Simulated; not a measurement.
A computed series for BeS: response to strain

Consider BeS in the zinc blende structure (space group F-43m, No. 216; a = 4.7964 Å). Axes: x, y, z lie along the cube axes.

Strains are applied to the cell and any free atomic positions relax; under biaxial strain the out-of-plane vector relaxes too.

Level of theory: Kohn–Sham DFT with the LDA functional, run with PAW and 420 eV plane waves, no spin-orbit coupling.

Candidates:
(a) biaxial strain +2.50 %, plane normal [111], relaxed out of plane
(b) biaxial strain −0.83 %, plane normal [111], relaxed out of plane
(c) biaxial strain +0.42 %, plane normal [111], relaxed out of plane

Notes on the quantities. energy relative to the base: free energy F.

### Question
Order them by energy relative to the base, lowest first.

### Answer
(c) biaxial strain +0.42 %, plane normal [111], relaxed out of plane (+0.4 meV/atom), (b) biaxial strain −0.83 %, plane normal [111], relaxed out of plane (+1.5 meV/atom), (a) biaxial strain +2.50 %, plane normal [111], relaxed out of plane (+12 meV/atom)

Stability against distortions was not tested.
